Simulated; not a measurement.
Consider SrTiO$_{3}$ (space group I4/mcm, No. 140; a = 5.4873 Å, c = 7.8087 Å). Axes: x, y, z lie along a, b, c of the conventional cell.

Computed with PBEsol, no SOC.

For the base:

```
Item                   Result
-------------------  --------
Band gap              1.97 eV
Smallest direct gap   1.98 eV
Pressure             0.00 GPa
```

Perturbation: strain tensor (xx, yy, zz, yz, xz, xy) = (+0.05, −0.05, −1.66, +0.38, +0.37, −1.01) %, atoms relaxed at fixed cell.

**Question.** Predict the new band gap.

**Answer.** The band gap rises by 0.07 eV, from 1.97 eV to 2.04 eV.

**Question.** What does the calculation give for the energy relative to the base after the change?

**Answer.** The energy goes up by 3.2 meV/atom.

**Question.** Predict the new smallest direct gap.

**Answer.** The smallest direct gap goes up by 0.07 eV (1.98 eV → 2.05 eV).

**Question.** What happens to the pressure?

**Answer.** The pressure (mean of the normal stresses, compression positive) goes from zero to 3.04 GPa.

Stability against distortions was not tested. The final runs are not spin-polarised. Under strain tensor (xx, yy, zz, yz, xz, xy) = (+0.05, −0.05, −1.66, +0.38, +0.37, −1.01) % atoms moved by over 0.3 Å (the tilt axis of the TiO6 octahedra switched from z to an in-plane direction), so the response is not a plain elastic one. This is not the structure that SrTiO3 has at room temperature and ambient pressure.
